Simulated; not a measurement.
What Hf → Mg does to HfO2

The reference is HfO2 (space group P4_2/nmc, No. 137; a = 3.5675 Å, c = 5.1667 Å).

One thing is altered: every Hf is replaced by Mg, then cell and atoms are relaxed.

Calculations: unnamed code, PBEsol, PAW, cutoff 420 eV, no spin-orbit coupling, earlier PAW set. k-mesh 17×17×17 (Γ-centred); smearing 0.05 eV (Fermi–Dirac), for the changed cell.

The volume per atom decreases by 1.60 Å³, from 10.96 Å³ to 9.36 Å³ and the density falls by 7.30 g/cm³ to 3.33 g/cm³. The space group becomes I4/mmm (No. 139) (base: P4_2/nmc (No. 137)) and the shortest interatomic distance is now between two O atoms (188.6 pm), where it was between Hf and O (206.2 pm). The band gap goes from 4.57 eV to zero. The zero gap belongs to this symmetric structure, whose O atoms form evenly spaced chains and not the O–O pairs of a peroxide.

Final structure:

```yaml
crystal:
  lattice:
    - [-1.92921, 1.92921, 1.88629]
    - [1.92921, -1.92921, 1.88629]
    - [1.92921, 1.92921, -1.88629]
  atoms:
    - { symbol: Mg, position: [0.00000, 0.00000, 0.00000] }
    - { symbol: O, position: [0.75000, 0.25000, 0.50000] }
    - { symbol: O, position: [0.25000, 0.75000, 0.50000] }
```

With Hf present, leaving out spin-orbit coupling can change the band edges. Stability against distortions was not tested. As relaxed here, MgO2 is a hypothetical phase, not in the database extracts checked. The final runs are not spin-polarised. This is not the structure that HfO2 has at room temperature and ambient pressure.
